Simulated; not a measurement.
**zincblende AlAs (F-43m) under hydrostatic pressure**

Cell and atoms are relaxed with PBEsol to each stress (compression positive); bands and masses by PBEsol with spin-orbit coupling, rigid bands (plane waves, PAW).

AlAs is taken in the cubic space group F-43m (No. 216), the zinc blende structure, Pearson symbol cF8. Conventional cell: a = b = c = 5.6748 Å, α = β = γ = 90.00°. Al on 4a has 4 As at 2.457 Å (tetrahedral). As on 4c is surrounded by 4 Al at 2.457 Å (tetrahedral). (Neighbours: up to the widest gap in distance over summed covalent radii, below 1.35, at either atom; cation-cation and far metal-metal contacts left out.)
(The calculation used a cell of 2 atoms; values per cell refer to that cell.)

| stress (GPa) | ln(V/V₀) (%) | gap (eV) | mean mₑ* |
|---|---|---|---|
| -2.00 | 2.93 | 1.294 | 0.33 |
| 0 | 0 | 1.247 | 0.33 |
| 2.00 | -2.63 | 1.200 | 0.32 |
| 5.00 | -6.09 | 1.136 | 0.31 |
| 10.00 | -10.99 | 1.038 | 0.30 |

 Masses are conductivity masses at 300 K in electron masses, harmonic means over x, y and z.

Estimate the bulk modulus from the two loads next to zero.

B ≈ −Δp/Δln V = 4.00 GPa/5.56 % = 72 GPa (PBEsol), a mean over this interval.

How fast does the gap move on either side of zero load?

Under tension, (1.294 − 1.247) eV over -2.00 GPa = -23 meV/GPa, or about 1.6 eV per unit ln V; under compression, (1.200 − 1.247) eV over 2.00 GPa = -23 meV/GPa, or about 1.8 eV per unit ln V. Per GPa the two slopes are equal; gaps are resolved to about 0.01 eV, which allows 10 meV/GPa, so these rows don't tell them apart.

Masses are those of dilute carriers in rigid bands with one relaxation time, without polarons. Third decimals of gaps are kept for the arithmetic. Every relaxation keeps the zincblende phase (space group F-43m under this load), so a transition, a distortion that breaks the symmetry or fracture can't show.
